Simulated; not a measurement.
Start of a relaxation of (Ga,In)2O3 alloy cell Ga7InO12 (kappa-alumina start), prepared with a machine-learned potential:

```yaml
crystal:
  lattice:
    - [5.19472, 0.01535, -0.00644]
    - [0.02641, 8.90652, -0.00443]
    - [-0.01192, -0.00477, 9.57531]
  atoms:
    - { symbol: Ga, position: [0.67776, 0.15930, 0.20770] }
    - { symbol: Ga, position: [0.32941, 0.85464, 0.71085] }
    - { symbol: Ga, position: [0.83039, 0.65568, 0.71333] }
    - { symbol: Ga, position: [0.17010, 0.34544, 0.20515] }
    - { symbol: Ga, position: [0.69036, 0.84395, 0.01406] }
    - { symbol: Ga, position: [0.31809, 0.16224, 0.51796] }
    - { symbol: Ga, position: [0.81677, 0.32903, 0.51707] }
    - { symbol: Ga, position: [0.18178, 0.66156, 0.01020] }
    - { symbol: Ga, position: [0.17260, 0.03136, 0.00046] }
    - { symbol: Ga, position: [0.82244, 0.96185, 0.51024] }
    - { symbol: In, position: [0.32252, 0.52840, 0.51124] }
    - { symbol: Ga, position: [0.67343, 0.46732, 0.00492] }
    - { symbol: Ga, position: [0.68943, 0.15387, 0.79705] }
    - { symbol: In, position: [0.30990, 0.85450, 0.28900] }
    - { symbol: Ga, position: [0.79899, 0.64081, 0.29479] }
    - { symbol: Ga, position: [0.17616, 0.34485, 0.80024] }
    - { symbol: O, position: [0.97509, 0.50896, 0.13639] }
    - { symbol: O, position: [0.00568, 0.48429, 0.65378] }
    - { symbol: O, position: [0.52906, 0.01233, 0.64121] }
    - { symbol: O, position: [0.48845, 0.00109, 0.13025] }
    - { symbol: O, position: [0.35564, 0.84114, 0.90518] }
    - { symbol: O, position: [0.65014, 0.15535, 0.40567] }
    - { symbol: O, position: [0.14537, 0.32764, 0.40266] }
    - { symbol: O, position: [0.84421, 0.65733, 0.90837] }
    - { symbol: O, position: [0.03248, 0.83528, 0.11261] }
    - { symbol: O, position: [0.96444, 0.18311, 0.64371] }
    - { symbol: O, position: [0.46444, 0.32053, 0.63445] }
    - { symbol: O, position: [0.53825, 0.68256, 0.13549] }
    - { symbol: O, position: [0.49765, 0.68094, 0.65344] }
    - { symbol: O, position: [0.51274, 0.33612, 0.14863] }
    - { symbol: O, position: [0.01633, 0.16688, 0.14596] }
    - { symbol: O, position: [0.99385, 0.82880, 0.64894] }
    - { symbol: O, position: [0.34570, 0.17070, 0.87766] }
    - { symbol: O, position: [0.67450, 0.82474, 0.38315] }
    - { symbol: O, position: [0.13229, 0.66405, 0.36805] }
    - { symbol: O, position: [0.84258, 0.32695, 0.88690] }
    - { symbol: O, position: [0.67421, 0.48753, 0.41025] }
    - { symbol: O, position: [0.34617, 0.50075, 0.91370] }
    - { symbol: O, position: [0.85013, 0.99974, 0.90555] }
    - { symbol: O, position: [0.14048, 0.00840, 0.42810] }
```

Method: PBE (plane waves to 420 eV, PAW). Scalar-relativistic, without spin–orbit coupling. Its k-point mesh 5×3×3, Fermi–Dirac width 0.01 eV.

Held fixed: nothing of the cell; free forces relaxed under 0.03 eV/Å.

### Question
What does it relax into, and how much energy is released?

### Answer
The energy falls by 0.060 eV, and the end has space group P1.

```yaml
crystal:
  lattice:
    - [5.20798, 0.03251, -0.03306]
    - [0.05600, 8.87641, -0.00412]
    - [-0.06104, -0.00432, 9.57744]
  atoms:
    - { symbol: Ga, position: [0.67854, 0.15751, 0.20722] }
    - { symbol: Ga, position: [0.33300, 0.85485, 0.70903] }
    - { symbol: Ga, position: [0.83620, 0.65721, 0.71303] }
    - { symbol: Ga, position: [0.17078, 0.34529, 0.20681] }
    - { symbol: Ga, position: [0.68500, 0.84392, 0.01108] }
    - { symbol: Ga, position: [0.31830, 0.16194, 0.52129] }
    - { symbol: Ga, position: [0.81992, 0.32800, 0.51709] }
    - { symbol: Ga, position: [0.17902, 0.66255, 0.01233] }
    - { symbol: Ga, position: [0.16672, 0.03259, 0.99848] }
    - { symbol: Ga, position: [0.82375, 0.95970, 0.50639] }
    - { symbol: In, position: [0.32888, 0.52733, 0.51302] }
    - { symbol: Ga, position: [0.66288, 0.47187, 0.00770] }
    - { symbol: Ga, position: [0.67620, 0.15837, 0.79540] }
    - { symbol: In, position: [0.30938, 0.85519, 0.28765] }
    - { symbol: Ga, position: [0.80839, 0.63916, 0.29480] }
    - { symbol: Ga, position: [0.15846, 0.34539, 0.80351] }
    - { symbol: O, position: [0.97202, 0.51001, 0.13885] }
    - { symbol: O, position: [0.01383, 0.48542, 0.65445] }
    - { symbol: O, position: [0.53619, 0.01207, 0.64184] }
    - { symbol: O, position: [0.48724, 0.99887, 0.13034] }
    - { symbol: O, position: [0.34654, 0.84479, 0.90457] }
    - { symbol: O, position: [0.65478, 0.15060, 0.40567] }
    - { symbol: O, position: [0.15008, 0.32858, 0.40418] }
    - { symbol: O, position: [0.84168, 0.66059, 0.90785] }
    - { symbol: O, position: [0.02590, 0.83324, 0.11503] }
    - { symbol: O, position: [0.98600, 0.18749, 0.64548] }
    - { symbol: O, position: [0.48941, 0.31629, 0.63341] }
    - { symbol: O, position: [0.53171, 0.67711, 0.12860] }
    - { symbol: O, position: [0.50236, 0.67996, 0.65434] }
    - { symbol: O, position: [0.51031, 0.33567, 0.15013] }
    - { symbol: O, position: [0.01638, 0.16570, 0.14725] }
    - { symbol: O, position: [0.99842, 0.82926, 0.64704] }
    - { symbol: O, position: [0.33626, 0.17246, 0.87780] }
    - { symbol: O, position: [0.67571, 0.82098, 0.38016] }
    - { symbol: O, position: [0.14265, 0.66321, 0.36814] }
    - { symbol: O, position: [0.82901, 0.32957, 0.88841] }
    - { symbol: O, position: [0.67580, 0.48764, 0.40927] }
    - { symbol: O, position: [0.33551, 0.50025, 0.91329] }
    - { symbol: O, position: [0.84164, 0.00291, 0.90477] }
    - { symbol: O, position: [0.14511, 0.00646, 0.42870] }
```
